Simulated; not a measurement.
## Pulling apart rock-salt LiF on a (100) plane

A periodic column of 12 atoms of rock-salt LiF on a (100) plane, 12.2 Å high with a cross-section of 8.28 Å², is opened rigidly by δ between two planes (FLi and FLi) that lie 2.03 Å apart in the crystal; no atom relaxes. E is the energy per area over the closed crystal. It reaches 0.63 J/m² at δ = 3.5 Å and 0.635 J/m² at 7 Å, which is taken as W, the work of separation into unrelaxed faces. Rose's binding relation, made for metals, has E = W·[1 - (1 + t)·exp(-t)] with t = δ/λ, so each row gives a t, and t should be a line through zero in δ. At large t a small error in W moves t much: 1 % in W is about 0.05 at t = 3. Method: PBE (plane waves to 420 eV, PAW). All rows share a 10×10×3 k mesh and Fermi-Dirac smearing of 0.05 eV (energies taken to zero smearing), without spin polarisation or spin-orbit coupling.

| δ (Å) | t | E (J/m²) |
|---|---|---|
| 0.30 | 0.84 | 0.130 |
| 0.45 | 1.24 | 0.223 |
| 0.60 | 1.64 | 0.309 |
| 0.80 | 2.16 | 0.403 |
| 1.00 | 2.66 | 0.472 |
| 1.70 | ? | ? |

The 5 complete rows are fitted with a straight line, t against δ. With u = δ - 0.63, the rows have u = -0.33000, -0.18000, -0.03000, 0.17000, 0.37000. Means: u 0, t 1.708. About the means, the sum of products is 0.80180 and the sum of squares of u is 0.30800; the slope is their ratio. Least squares gives t = 1.708 + 2.603·u. Residuals (row less fit): -0.009, 0.001, 0.010, 0.009, -0.011; standard error 0.012 (degrees of freedom: 3). The slope gives λ = 0.38 Å, and the line's value at δ = 0 is 0.07, where the relation has zero. The relation's largest opening stress is W/(e·λ) = 0.635/(2.718 × 0.38) × 10 = 6 GPa; the steepest step between computed openings has 6 GPa.

Problem. Estimate the missing t (δ = 1.70); what did the run itself give?

Solution. u = 1.07000, so t = 1.708 + 2.603 × 1.07000 = 4.493. The calculation gives 4.32, 0.173 below the prediction (5.0 % of the range of t in the table). The row lies outside the fitted rows, so this is an extrapolation.

 Openings of 0.15, 1.3, 2.2 and 2.8 Å were run too and aren't shown. Only series are tabulated where E rises all the way to W of 0.6 J/m² or more and the shown t lie near a line through zero, so the table doesn't show how often the relation holds.

In energy, the predicted t means E = 0.635 × [1 - (1 + 4.49)·exp(-4.49)] = 0.60 J/m², against 0.59 J/m² from the run.

Each row is one calculation, so residuals can be the form's limits or numerical noise.
